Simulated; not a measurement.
## The (111)A surface of zinc-blende InP, In-terminated, OH on every top atom (bottom of the slab: 3 H on 4 bottom sites)

These are PBE (plane waves to 420 eV, PAW) values and carry that method's errors.

Set-up: 43 atoms, 15.3 Å thick at the start with caps and adatoms; mesh 3x3x1; 0.025 eV smearing; dipole correction on; 8 atoms held, the rest relaxed; no symmetry held; spin-polarised, no spin-orbit, no U. The slab shows no gap on its mesh. The starting moment vanished. It is one candidate, not shown to be the stable structure of the face.

The work function of the top face is 6.77 eV and the energy released by relaxation is 0.97 eV. The cost is very roughly 90 core-minutes.
